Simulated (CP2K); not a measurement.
Band structure of PtS (P1, 4 atoms in the cell).

```xyz
4
Lattice="3.4945 0.0000 0.0000 0.0000 3.4945 0.0000 0.0000 0.0000 6.1163" Properties=species:S:1:pos:R:3 pbc="T T T"
Pt     1.7775     0.0290     3.0547
Pt    -0.0565     1.7199     0.1067
S     -0.0377     0.0053     4.4602
S      0.0639    -0.0070     1.5528
```

Method of the run: CP2K with LDA (Pade form), GPW, DZVP-MOLOPT-SR-GTH basis, GTH-PADE potentials (GTH_POTENTIALS).

Settings: CUTOFF = 500 Ry; REL_CUTOFF = 60 Ry; SMEAR/METHOD = FERMI_DIRAC; ELECTRONIC_TEMPERATURE = 232.09 K; KPOINTS/SCHEME = MACDONALD 6 6 4 0.08333333333 0.08333333333 0.125; XC_FUNCTIONAL = PADE; Pt/BASIS_SET = DZVP-MOLOPT-SR-GTH-q18; Pt/POTENTIAL = GTH-PADE-q18; S/BASIS_SET = DZVP-MOLOPT-SR-GTH-q6; S/POTENTIAL = GTH-PADE-q6; METHOD = GPW; EPS_DEFAULT = 1e-11; EXTRAPOLATION = USE_GUESS; NGRIDS = 5.

The starting cell comes from a database of computed structures (which also holds hypothetical and non-ambient phases and stackings), without a prior relaxation at this level. Its atoms were displaced at random from the sites of space group no. 131. Spin-orbit coupling is off. Spin polarisation is off. Values carry the incompleteness of an atom-centred basis.

Levels in eV from the Fermi level, bands 21 to 26:
```
point     21     22     23     24    25    26
-----  -----  -----  -----  -----  ----  ----
Γ      -2.16  -2.14  -1.93  -1.47  2.87  3.14
X      -2.14  -1.01  -0.86  -0.61  0.84  2.00
M      -2.46  -2.01  -0.17  -0.08  0.02  1.09
Z      -2.21  -2.03  -0.74  -0.35  0.74  1.62
R      -2.22  -2.01  -1.86  -0.75  1.51  3.41
A      -1.48  -1.15  -0.34  -0.23  0.70  1.63
```

No band crosses the Fermi level by more than 0.03 eV along this path.

Higher empty bands are left out: an atom-centred basis made for the valence describes them poorly.
